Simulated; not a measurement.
## Effective masses and thermopower of SiC under load (space group Imm2)

Here is the system:

```
CSi
1.0
   -0.00412     2.17361     2.18131
    2.17361    -0.00412     2.18131
    2.16949     2.16949     0.00000
Si C
1 1
Direct
  0.25017   0.25017   0.24983
  0.99983   0.99983   0.00017
```

Method: r2SCAN with spin-orbit coupling, rigid bands (plane waves, PAW). Condition of this run: uniaxial stress along [110] of 2 GPa (compression positive) (the target of the relaxation). Cell: cell and atoms relaxed with r2SCAN, then loaded as said.

```yaml
band_gap: 1.67 eV
electron conductivity mass (300 K, dilute): 0.32 (x), 0.32 (y), 0.25 (z) mₑ
hole conductivity mass (300 K, dilute): 0.66 (x), 0.66 (y), 0.70 (z) mₑ
effective density of states N_c (300 K): 1.1e19 cm⁻³
effective density of states N_v (300 K): 6.3e19 cm⁻³
density_of_states_mass_electrons: 0.56 mₑ
density_of_states_mass_holes: 1.84 mₑ
Seebeck coefficient, n-type 1e19 cm⁻³, 300 K: -242 μV/K
best n-type power factor at 300 K for τ = 10 fs (best axis; densities from 1e16 to 1e21 cm⁻³ tried, whether or not they can be reached): 7.4 μW/(cm·K²) at 3e19 cm⁻³
Seebeck coefficient, p-type 1e19 cm⁻³, 300 K: 430 μV/K
best p-type power factor at 300 K for τ = 10 fs (best axis; densities from 1e16 to 1e21 cm⁻³ tried, whether or not they can be reached): 30 μW/(cm·K²) at 3e20 cm⁻³
```

The masses along x, y and z (the cubic axes) come from the diagonal of the conductivity tensor. For holes the tensor also has a large xy part under this load: they are lighter along the stress axis [110] and heavier along [1-10] than the x and y values suggest.

Rigid bands; masses and Seebeck coefficients take one relaxation time τ for all states and one kind of carrier; polarons and phonon drag are left out.
